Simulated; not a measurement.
## Several settings converged on Al (Fm-3m, 1 atom in the cell)

```
Al
1.0
    0.00000     2.03107     2.03107
    2.03107     0.00000     2.03107
    2.03107     2.03107     0.00000
Al
1
Direct
  0.00000   0.00000   0.00000
```

Base method: PBEsol, default PAW files made with PBE (plane waves).

Base settings: basis.ecutwfc = 420 eV; kpoints.mp_grid.grid = 14 14 14; hamiltonian.xc = pbesol; hamiltonian.pseudopotentials = {kind: paw} (the program's default PAW files); scf.occupations.method = gaussian; scf.occupations.width = 0.1 eV.

**The width of Fermi-Dirac smearing**

In this ladder: kpoints.mp_grid.grid = 23 23 23; scf.occupations.method = fermi_dirac.

Narrow widths need finer meshes than wide ones, so the last steps can hold mesh noise.

Only quantities that move along the ladder and can be compared are tabulated; pressure and forces are left out, as mesh noise rules them at narrow widths.

```csv
scf.occupations.width,free energy less the last step's (meV/atom),energy extrapolated to zero width less the last step's (meV/atom)
1 eV,-670.77,-0.22
0.5 eV,-167.03,-1.08
0.3 eV,-59.64,-0.87
0.2 eV,-25.91,-0.51
0.1 eV,-5.29,-0.01
0.05 eV,0.00,0.00
```

Widest scf.occupations.width that holds the energy extrapolated to zero width within 1 meV/atom of the last step, with all finer ones: 0.3 eV; the step before is off by 1.1 meV/atom.

Widest scf.occupations.width that holds the free energy within 2 meV/atom: not settled: the last two steps still differ by 5.3 meV/atom, over half the tolerance, so the ladder does not show it.

The extrapolation to zero width removes most of the smearing's effect on the energy.

**The width of cold smearing**

In this ladder: kpoints.mp_grid.grid = 23 23 23; scf.occupations.method = cold.

Narrow widths need finer meshes than wide ones, so the last steps can hold mesh noise.

Only quantities that move along the ladder and can be compared are tabulated; pressure and forces are left out, as mesh noise rules them at narrow widths.

| scf.occupations.width | free energy less the last step's (meV/atom) |
|---|---|
| 1 eV | -3.89 |
| 0.5 eV | -0.98 |
| 0.3 eV | 0.00 |
| 0.2 eV | 0.15 |
| 0.1 eV | 0.07 |
| 0.05 eV | 0.00 |

Widest scf.occupations.width that holds the free energy within 2 meV/atom of the last step, with all finer ones: 0.5 eV; the step before is off by 3.9 meV/atom.

On the base run: the starting cell has typed, rounded lattice constants, without a prior relaxation at this level. Its lattice was rescaled by up to half a per cent. The program's pressure includes its estimate of the finite-basis (Pulay) stress.

Left out of this page: 4 runs of the series outside the window shown, repeating another row's setting, or not comparable.

Keys are those of the program.
